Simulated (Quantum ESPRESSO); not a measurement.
# Input and output of a self-consistent single point for Ca6Br2N3Cl (P-3m1, 12 atoms in the cell) (Quantum ESPRESSO)

Method: LDA (PW92), PseudoDojo standard norm-conserving (LDA) pseudopotentials (plane waves; Quantum ESPRESSO 7.5).

Input as run:

```fortran
&CONTROL
   calculation = 'scf'
   prefix = 'Ca6Br2N3Cl'
   outdir = './tmp/'
   pseudo_dir = './'
   tprnfor = .true.
   tstress = .true.
/
&SYSTEM
   ibrav = 0
   nat = 12
   ntyp = 4
   ecutwfc = 85
   occupations = 'smearing'
   smearing = 'gauss'
   degauss = 0.0036749
/
&ELECTRONS
   conv_thr = 1.0d-10
/
ATOMIC_SPECIES
Ca    40.0780  Ca.upf
Br    79.9040  Br.upf
N     14.0070  N.upf
Cl    35.4500  Cl.upf
CELL_PARAMETERS {bohr}
   6.9934419318     0.0000000000     0.0000000000
  -3.4967209659     6.0564983729     0.0000000000
   0.0000000000     0.0000000000    38.7667865836
ATOMIC_POSITIONS {crystal}
Ca    0.6666666667    0.3333333333    0.1028200000
Ca    0.3333333333    0.6666666667    0.8971800000
Ca    0.3333333333    0.6666666667    0.4406200000
Ca    0.6666666667    0.3333333333    0.5593800000
Ca    0.0000000000    0.0000000000    0.7775600000
Ca    0.0000000000    0.0000000000    0.2224400000
Br    0.6666666667    0.3333333333    0.3319100000
Br    0.3333333333    0.6666666667    0.6680900000
N     0.3333333333    0.6666666667    0.1626800000
N     0.6666666667    0.3333333333    0.8373200000
N     0.0000000000    0.0000000000    0.5000000000
Cl    0.0000000000    0.0000000000    0.0000000000
K_POINTS {automatic}
4 4 1  0 0 0
```

The program printed (abridged):

```
     Message from routine setup:
     using ibrav=0 with symmetry is DISCOURAGED, use correct ibrav instead
     G-vector sticks info
     --------------------
     sticks:   dense  smooth     PW     G-vecs:    dense   smooth      PW
     Sum        1147    1147    313               173921   173921   25585

     bravais-lattice index     =            0
     lattice parameter (alat)  =       6.9934  a.u.
     unit-cell volume          =    1641.9971 (a.u.)^3
     number of atoms/cell      =           12
     number of atomic types    =            4
     number of electrons       =        96.00
     number of Kohn-Sham states=           58
     kinetic-energy cutoff     =      85.0000  Ry
     charge density cutoff     =     340.0000  Ry
     scf convergence threshold =      1.0E-10
     mixing beta               =       0.7000
     number of iterations used =            8  plain     mixing
     Exchange-correlation= SLA  PW   NOGX NOGC
                           (   1   4   0   0   0   0   0)

     crystal axes: (cart. coord. in units of alat)
               a(1) = (   1.000000   0.000000   0.000000 )
               a(2) = (  -0.500000   0.866025   0.000000 )
               a(3) = (   0.000000   0.000000   5.543306 )

     reciprocal axes: (cart. coord. in units 2 pi/alat)
               b(1) = (  1.000000  0.577350 -0.000000 )
               b(2) = (  0.000000  1.154701  0.000000 )
               b(3) = (  0.000000 -0.000000  0.180398 )

     ./Ca.upf
     Pseudo is Norm-conserving + core correction, Zval = 10.0
     Using radial grid of 1724 points,  6 beta functions with:

     ./Br.upf
     Pseudo is Norm-conserving + core correction, Zval =  7.0
     Using radial grid of 1084 points,  6 beta functions with:

     ./N.upf
     Pseudo is Norm-conserving + core correction, Zval =  5.0
     Using radial grid of 1058 points,  4 beta functions with:

     ./Cl.upf
     Pseudo is Norm-conserving + core correction, Zval =  7.0
     Using radial grid of 1016 points,  6 beta functions with:

     atomic species   valence    mass     pseudopotential
     Ca               10.00    40.07800     Ca( 1.00)
     Br                7.00    79.90400     Br( 1.00)
     N                 5.00    14.00700     N ( 1.00)
     Cl                7.00    35.45000     Cl( 1.00)

     12 Sym. Ops., with inversion, found

   Cartesian axes

     site n.     atom                  positions (alat units)
         1        Ca     tau(   1) = (   0.5000000   0.2886751   0.5699627  )
         2        Ca     tau(   2) = (  -0.0000000   0.5773503   4.9733430  )
         3        Ca     tau(   3) = (  -0.0000000   0.5773503   2.4424914  )
         4        Ca     tau(   4) = (   0.5000000   0.2886751   3.1008143  )
         5        Ca     tau(   5) = (   0.0000000   0.0000000   4.3102528  )
         6        Ca     tau(   6) = (   0.0000000   0.0000000   1.2330529  )
         7        Br     tau(   7) = (   0.5000000   0.2886751   1.8398786  )
         8        Br     tau(   8) = (  -0.0000000   0.5773503   3.7034271  )
         9        N      tau(   9) = (  -0.0000000   0.5773503   0.9017850  )
        10        N      tau(  10) = (   0.5000000   0.2886751   4.6415207  )
        11        N      tau(  11) = (   0.0000000   0.0000000   2.7716529  )
        12        Cl     tau(  12) = (   0.0000000   0.0000000   0.0000000  )

     number of k points=     4  Gaussian smearing, width (Ry)=  0.0037
                       cart. coord. in units 2pi/alat
        k(    1) = (   0.0000000   0.0000000   0.0000000), wk =   0.1250000
        k(    2) = (   0.0000000   0.2886751   0.0000000), wk =   0.7500000
        k(    3) = (   0.0000000  -0.5773503   0.0000000), wk =   0.3750000
        k(    4) = (   0.2500000   0.4330127   0.0000000), wk =   0.7500000

     Dense  grid:   173921 G-vectors     FFT dimensions: (  45,  45, 240)

     Initial potential from superposition of free atoms

     starting charge      95.9742, renormalised to      96.0000

     Self-consistent Calculation

     iteration #  1     ecut=    85.00 Ry     beta= 0.70
     Davidson diagonalization with overlap
     ethr =  1.00E-02,  avg # of iterations =  7.8

     total energy              =    -621.10552398 Ry
     estimated scf accuracy    <       4.14583182 Ry

     iteration #  2     ecut=    85.00 Ry     beta= 0.70
     Davidson diagonalization with overlap
     ethr =  4.32E-03,  avg # of iterations =  6.0

     total energy              =    -619.37092091 Ry
     estimated scf accuracy    <      25.39291696 Ry

     iteration #  3     ecut=    85.00 Ry     beta= 0.70
     Davidson diagonalization with overlap
     ethr =  4.32E-03,  avg # of iterations =  5.5

     total energy              =    -623.64715209 Ry
     estimated scf accuracy    <       0.30794900 Ry

   [... 13 blocks of this kind left out ...]

     iteration # 17     ecut=    85.00 Ry     beta= 0.70
     Davidson diagonalization with overlap
     ethr =  6.66E-13,  avg # of iterations =  5.5

     total energy              =    -623.61816557 Ry
     estimated scf accuracy    <          2.5E-10 Ry

     iteration # 18     ecut=    85.00 Ry     beta= 0.70
     Davidson diagonalization with overlap
     ethr =  2.64E-13,  avg # of iterations =  4.5

     End of self-consistent calculation

          k = 0.0000 0.0000 0.0000 ( 21719 PWs)   bands (ev):

   -31.9565 -31.9558 -31.8928 -31.8698 -31.8695 -31.8143 -13.5543 -13.5209
   -13.4853 -13.1474 -13.1251 -13.1223 -13.1223 -13.1221 -13.1221 -13.0680
   -13.0623 -13.0623 -13.0396 -13.0396 -13.0395 -13.0395 -12.9863 -12.9863
    -9.0064  -8.7609  -8.7469  -3.7956  -3.7860  -3.7523   1.9858   2.3051
     2.4094   3.6858   3.6858   4.7720   4.7720   4.7966   4.7966   5.4756
     5.4898   6.0429   6.6057   6.6057   6.6102   6.6102   6.6949   6.6949
     9.2913  10.1330  10.2624  10.8856  10.9290  11.0105  11.1615  11.1621
    11.3323  11.3412

          k = 0.0000 0.2887 0.0000 ( 21724 PWs)   bands (ev):

   -31.9364 -31.9359 -31.8706 -31.8657 -31.8656 -31.8123 -13.4941 -13.4831
   -13.4404 -13.3252 -13.3042 -13.2591 -13.1711 -13.1697 -13.1538 -13.1456
   -13.1135 -13.0940 -13.0843 -13.0790 -13.0477 -13.0470 -13.0247 -12.9915
    -8.8539  -8.5442  -8.5413  -3.6298  -3.6246  -3.6088   2.1922   2.5338
     2.6075   2.6348   3.1085   3.1317   3.4566   4.4395   4.4460   5.8583
     5.8774   6.0605   6.1470   6.2410   6.2771   6.6524   6.6703   6.6898
     9.7523   9.9335  10.1272  10.6006  10.6627  10.7743  11.4373  11.5390
    11.7193  11.8712

   [... 2 blocks of this kind left out ...]

     the Fermi energy is     8.1719 ev

!    total energy              =    -623.61816557 Ry
     estimated scf accuracy    <          1.8E-11 Ry
     smearing contrib. (-TS)   =      -0.00000000 Ry
     internal energy E=F+TS    =    -623.61816557 Ry

     The total energy is F=E-TS. E is the sum of the following terms:
     one-electron contribution =    -197.29121538 Ry
     hartree contribution      =     133.84619819 Ry
     xc contribution           =    -135.45278853 Ry
     ewald contribution        =    -424.72035985 Ry

     convergence has been achieved in  18 iterations

     Forces acting on atoms (cartesian axes, Ry/au):

     atom    1 type  1   force =     0.00000000    0.00000000    0.00469858
     atom    2 type  1   force =     0.00000000    0.00000000   -0.00469858
     atom    3 type  1   force =    -0.00000000    0.00000000    0.00561087
     atom    4 type  1   force =     0.00000000    0.00000000   -0.00561087
     atom    5 type  1   force =     0.00000000   -0.00000000    0.00762889
     atom    6 type  1   force =     0.00000000   -0.00000000   -0.00762889
     atom    7 type  2   force =     0.00000000    0.00000000   -0.00129425
     atom    8 type  2   force =    -0.00000000    0.00000000    0.00129425
     atom    9 type  3   force =     0.00000000    0.00000000   -0.00054334
     atom   10 type  3   force =     0.00000000    0.00000000    0.00054334
     atom   11 type  3   force =     0.00000000   -0.00000000    0.00000000
     atom   12 type  4   force =     0.00000000   -0.00000000    0.00000000

     Total force =     0.015082     Total SCF correction =     0.000019

          total   stress  (Ry/bohr**3)                   (kbar)     P=      -53.41
  -0.00036164   0.00000000   0.00000000          -53.20        0.00        0.00
   0.00000000  -0.00036164  -0.00000000            0.00      -53.20       -0.00
   0.00000000  -0.00000000  -0.00036588            0.00       -0.00      -53.82

   JOB DONE.
```

The run converged in 18 iterations.

The starting cell comes from a database of computed structures (which also holds hypothetical and non-ambient phases and stackings), without a prior relaxation at this level. With a pressure of about -5 GPa the cell is away from its equilibrium volume at this level.

Cost on one core of a shared machine: roughly 4 min.
